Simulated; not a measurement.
Structure of amorphous In$_{9}$Ga$_{9}$Zn$_{9}$O$_{36}$Cu (periodic cell):

```xyz
64
Lattice="9.1386 -0.1299 0.1699 -0.1299 9.5662 -0.1802 0.1699 -0.1802 9.6192" Properties=species:S:1:pos:R:3 pbc="T T T"
In     1.2381     7.7193     2.2461
In     6.0794     7.1812     7.3757
In     3.6452     6.3700     3.8805
In     4.6950     8.1151     0.8313
In     1.1080     3.2907     8.4285
In     6.3519     4.4899     5.1922
In     1.4523     0.2268     4.5739
In     1.1021     1.6920     1.5667
In     0.3359     5.9189     5.5066
Ga     2.5118     9.0760     8.8293
Ga     3.5387     2.9216     3.6057
Ga     3.2479     7.9028     6.3941
Ga     7.3684     6.6932     1.3371
Ga     7.4199     7.9022     4.4523
Ga     2.5203     4.9306     1.2978
Ga     3.6174     1.7252     6.5460
Ga     9.0440    -0.0071     7.8219
Ga     8.5362     3.9329     2.5474
Zn     6.9766     3.9968     8.0353
Zn     7.3042     0.3791     2.7712
Zn     3.5119     4.8907     7.2950
Zn     4.6551     9.3586     4.1927
Zn     5.3797     4.5338     1.4299
Zn     4.4673     1.9387     0.0486
Zn     6.5403     0.9796     6.5555
Zn     0.8135     6.3685     8.6299
Zn     7.1352     1.7905     0.4583
O      6.7644     7.8948     2.6396
O      7.0871     5.0666     2.2828
O      9.0100     1.4190     9.0918
O      4.4835     4.4539     4.2608
O      2.4283     5.0676     9.0223
O      0.0064     6.8065     0.8089
O      0.3424     0.0279     2.5889
O      4.1993     6.1402     1.7121
O      2.4254     6.2393     5.9944
O      7.1982     2.8685     6.3288
O      7.3101     6.4035     5.6226
O      5.4553     5.1014     7.1631
O      6.2109     3.1866     9.6131
O      0.2273     1.1027     6.0609
O      4.9908     1.4213     7.6939
O      0.1903     7.8139     4.3823
O      8.9686     4.8126     7.7259
O      2.6206     1.3484     9.4608
O      1.8156     5.7386     2.9036
O      0.8376     3.8206     1.1367
O      2.5368     3.2005     6.8454
O      3.9985     8.0057     8.1264
O      0.9674     8.3216     8.0338
O      7.1953     8.9712     7.3318
O      6.4350     6.8397     9.4900
O      4.8259     7.5842     5.4031
O      2.9621     8.4685     3.6254
O      2.6352     8.5813     0.9014
O      3.6908     3.3787     1.7452
O      5.6615     0.5555     1.1925
O      1.7934     2.2001     3.6284
O      8.6176     4.1799     4.4516
O      6.7541     0.0676     4.7227
O      8.0116     2.1436     2.2630
O      2.6939     0.0586     6.3919
O      4.3702     1.7082     4.7704
Cu     8.9310     2.5991     5.4472
```

These are PBE, scalar-relativistic without spin-orbit coupling (plane waves to 420 eV, PAW) values and carry that method's errors. In the spin-polarised cell the level spacing at the Fermi energy can part levels of unlike spin.

It comes from a melt-quench run on a machine-learned potential (CHGNet), relaxed afterwards by DFT. O atoms were pushed apart under 1.9 Å during the dynamics, to hinder bonds among them. The hot cell started wider than the set density and was brought back towards it in steps. It is the lowest in DFT energy of 2 quenches. It is a model cell: composition and starting density were chosen by hand, and all elements were melted together. No dispersion term was used. Its density started from a set value of 5.95 and ended at 5.71 g/cm³. Cooling (nominally 210 K/ps over its main leg) ran many orders faster than in experiment, which tends to leave more defects and strain. Values belong to this one cell and scatter from quench to quench. Volume and shape were free in the relaxation. On a 2×2×2 Γ-centred mesh force components of up to 0.76 eV/Å stay, since the relaxation ran on the zone centre alone. The largest is on an O atom bonded to Cu, so the bonds around Cu hang on that sampling.

Neighbours within In-In 3.12 Å, In-Ga 2.90 Å, In-Zn 2.90 Å, In-O 2.84 Å, In-Cu 3.01 Å, Ga-Ga 2.68 Å, Ga-Zn 2.68 Å, Ga-O 2.26 Å, Ga-Cu 2.79 Å, Zn-Zn 2.68 Å, Zn-O 2.50 Å, Zn-Cu 2.79 Å, O-O 1.58 Å, O-Cu 2.38 Å, Cu-Cu 2.90 Å count as bonded. Two cations that share two anions don't count as bonded, nor two that share one unless they lie closer than In-In 3.04 Å, In-Ga 2.82 Å, In-Zn 2.82 Å, In-Cu 2.93 Å, Ga-Ga 2.61 Å, Ga-Zn 2.61 Å, Ga-Cu 2.72 Å, Zn-Zn 2.61 Å, Zn-Cu 2.72 Å, Cu-Cu 2.82 Å.

Problem. Give the coordination numbers, mean bond lengths and angles.

Solution. 
The mean coordination of In by anions is 5.78 (2 with 5, 7 with 6) and the mean coordination of Ga by anions is 4.11 (8 with 4, 1 with 5). The mean coordination of Zn by anions is 4.22 (7 with 4, 2 with 5), the mean coordination of O is 3.61 (14 with 3, 22 with 4) and the mean coordination of Cu by anions is 3.00 (1 with 3). The mean In-O bond comes out as 2.256 Å (spread 0.143 Å, 52 counted). The mean Zn-O bond is 2.058 Å (spread 0.093 Å, 38 counted). The mean Ga-O bond is 1.905 Å (spread 0.054 Å, 37 counted), the mean O-Cu bond is 1.905 Å (spread 0.044 Å, 3 counted) and the bond angle at In is mean 103.5°, spread 29.1°. The bond angle at Ga comes out as mean 109.0°, spread 16.2° and the bond angle at Zn comes out as mean 108.4°, spread 20.7°. The bond angle at O is mean 110.7°, spread 18.1°.

Problem. List the pairs of like atoms that count as bonded by the rules above.

Solution. There are none by these rules.

Problem. What Bader charges do the atoms carry, from a run on the zone centre alone?

Solution. Means (range): In +1.77 e (+1.73 to +1.83), Ga +1.79 e (+1.77 to +1.81), Zn +1.22 e (+1.19 to +1.24), O -1.22 e (-1.28 to -1.11), Cu +1.01 e (+1.01 to +1.01). The zone centre alone gives another electronic state (1.00 μB per cell) than the 2×2×2 mesh (0.41 μB, metallic), so the charges of Cu and its neighbours may not hold on a denser mesh.
| atom | charge (e) |
|---|---|
| In1 | +1.82 |
| In2 | +1.83 |
| In3 | +1.77 |
| In4 | +1.77 |
| In5 | +1.74 |
| In6 | +1.74 |
| In7 | +1.80 |
| In8 | +1.76 |
| In9 | +1.73 |
| Ga10 | +1.77 |
| Ga11 | +1.79 |
| Ga12 | +1.77 |
| Ga13 | +1.80 |
| Ga14 | +1.77 |
| Ga15 | +1.79 |
| Ga16 | +1.79 |
| Ga17 | +1.81 |
| Ga18 | +1.81 |
| Zn19 | +1.19 |
| Zn20 | +1.23 |
| Zn21 | +1.22 |
| Zn22 | +1.19 |
| Zn23 | +1.23 |
| Zn24 | +1.23 |
| Zn25 | +1.24 |
| Zn26 | +1.21 |
| Zn27 | +1.19 |
| O28 | -1.26 |
| O29 | -1.26 |
| O30 | -1.22 |
| O31 | -1.22 |
| O32 | -1.22 |
| O33 | -1.25 |
| O34 | -1.20 |
| O35 | -1.22 |
| O36 | -1.22 |
| O37 | -1.11 |
| O38 | -1.21 |
| O39 | -1.20 |
| O40 | -1.21 |
| O41 | -1.19 |
| O42 | -1.22 |
| O43 | -1.23 |
| O44 | -1.20 |
| O45 | -1.20 |
| O46 | -1.22 |
| O47 | -1.22 |
| O48 | -1.22 |
| O49 | -1.28 |
| O50 | -1.24 |
| O51 | -1.24 |
| O52 | -1.24 |
| O53 | -1.24 |
| O54 | -1.23 |
| O55 | -1.23 |
| O56 | -1.25 |
| O57 | -1.21 |
| O58 | -1.21 |
| O59 | -1.17 |
| O60 | -1.20 |
| O61 | -1.26 |
| O62 | -1.26 |
| O63 | -1.26 |
| Cu64 | +1.01 |
